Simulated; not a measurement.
The reference is Pt in the fcc (Cu type) structure (space group Fm-3m, No. 225; a = 3.972 Å; relaxed with 0.1 eV smearing). Axes: x, y, z lie along the cube axes.

Calculations: unnamed code, PBE, PAW, cutoff 420 eV, scalar-relativistic without spin-orbit coupling, earlier PAW set.

For the base:

```
Property   Result
--------  -------
Pressure  0.0 GPa
```

One thing is altered: compressive biaxial strain of 1.46 % in the plane normal to [001], as in epitaxy on a mismatched substrate; the out-of-plane cell vector and the atoms relax.

Q: Estimate the effect on the pressure.

A: The pressure (mean of the normal stresses, compression positive) goes from zero to 2.4 GPa.

No phonon test of stability was made. All final runs are without spin polarisation.
